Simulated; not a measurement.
**K2Se, response to strain**

Base system: K$_{2}$Se in the anti-fluorite structure (space group Fm-3m, No. 225; a = 7.6097 Å). Axes: x, y, z lie along the cube axes.

Strains are applied to the cell and any free atomic positions relax; under biaxial strain the out-of-plane vector relaxes too.

All numbers come from PBEsol, spin-orbit coupling left out.

Notes on the quantities. energy relative to the base: free energy F.

```tsv
variant	energy relative to the base	out-of-plane strain
base	0 meV/atom	–
biaxial strain −2.50 %, plane normal [111], relaxed out of plane	+4.5 meV/atom	+2.26 %
biaxial strain −1.67 %, plane normal [111], relaxed out of plane	___	+1.51 %
biaxial strain −1.25 %, plane normal [111], relaxed out of plane	+1.1 meV/atom	+1.13 %
biaxial strain −0.83 %, plane normal [111], relaxed out of plane	+0.5 meV/atom	+0.73 %
biaxial strain −0.42 %, plane normal [111], relaxed out of plane	+0.1 meV/atom	+0.39 %
biaxial strain +0.83 %, plane normal [111], relaxed out of plane	+0.4 meV/atom	-0.67 %
biaxial strain +1.25 %, plane normal [111], relaxed out of plane	+1.0 meV/atom	-1.00 %
biaxial strain +2.08 %, plane normal [111], relaxed out of plane	___	-1.70 %
biaxial strain +2.50 %, plane normal [111], relaxed out of plane	+4.0 meV/atom	-2.04 %
```

### Question
Complete the table.

### Answer

- biaxial strain −1.67 %, plane normal [111], relaxed out of plane, energy relative to the base: +2.0 meV/atom
- biaxial strain +2.08 %, plane normal [111], relaxed out of plane, energy relative to the base: +2.8 meV/atom

Stability against distortions was not tested.
